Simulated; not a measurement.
Start of a relaxation of Ga(P,As,Sb) alloy cell Ga8As4P3Sb (zinc blende start), prepared with a machine-learned potential:

```yaml
crystal:
  lattice:
    - [-0.00906, 5.70765, 5.70736]
    - [5.69830, 0.00000, 5.69830]
    - [5.69683, 5.69713, 0.00147]
  atoms:
    - { symbol: Ga, position: [0.01202, 0.98854, 0.99040] }
    - { symbol: Ga, position: [0.02098, 0.98707, 0.50488] }
    - { symbol: Ga, position: [0.01202, 0.50903, 0.99040] }
    - { symbol: Ga, position: [0.01300, 0.49645, 0.49411] }
    - { symbol: Ga, position: [0.49426, 0.99622, 0.01329] }
    - { symbol: Ga, position: [0.47978, 0.00044, 0.50231] }
    - { symbol: Ga, position: [0.48245, 0.50651, 0.00453] }
    - { symbol: Ga, position: [0.47978, 0.51747, 0.50231] }
    - { symbol: As, position: [0.12085, 0.12727, 0.12461] }
    - { symbol: P, position: [0.12271, 0.12710, 0.62691] }
    - { symbol: P, position: [0.12428, 0.62515, 0.12542] }
    - { symbol: P, position: [0.12271, 0.62328, 0.62691] }
    - { symbol: As, position: [0.62910, 0.12626, 0.12301] }
    - { symbol: Sb, position: [0.62774, 0.12501, 0.62224] }
    - { symbol: As, position: [0.62910, 0.62164, 0.12301] }
    - { symbol: As, position: [0.62921, 0.62256, 0.62566] }
```

Level of theory: PBE (plane waves to 420 eV, PAW). Spin–orbit coupling is left out. Its k-point mesh 4×4×4, Fermi–Dirac width 0.01 eV.

Held fixed: nothing of the cell; free forces relaxed under 0.03 eV/Å.

Task: What does it relax into, and how much energy is released?

Result: The energy falls by 0.142 eV, and the end has space group Cm, which the start had and the run cannot lower.

```yaml
crystal:
  lattice:
    - [-0.00163, 5.71936, 5.71698]
    - [5.71536, 0.00000, 5.71536]
    - [5.71409, 5.71646, 0.00127]
  atoms:
    - { symbol: Ga, position: [0.00596, 0.99422, 0.99511] }
    - { symbol: Ga, position: [0.01783, 0.99070, 0.50076] }
    - { symbol: Ga, position: [0.00596, 0.50471, 0.99511] }
    - { symbol: Ga, position: [0.00691, 0.49823, 0.49664] }
    - { symbol: Ga, position: [0.49538, 0.99516, 0.01429] }
    - { symbol: Ga, position: [0.48745, 0.99825, 0.49846] }
    - { symbol: Ga, position: [0.49167, 0.50310, 0.00214] }
    - { symbol: Ga, position: [0.48745, 0.51585, 0.49846] }
    - { symbol: As, position: [0.12483, 0.12485, 0.12546] }
    - { symbol: P, position: [0.12516, 0.12464, 0.62461] }
    - { symbol: P, position: [0.12531, 0.62506, 0.12457] }
    - { symbol: P, position: [0.12516, 0.62559, 0.62461] }
    - { symbol: As, position: [0.62549, 0.12517, 0.12513] }
    - { symbol: Sb, position: [0.62531, 0.12492, 0.62485] }
    - { symbol: As, position: [0.62549, 0.62421, 0.12513] }
    - { symbol: As, position: [0.62463, 0.62533, 0.62470] }
```
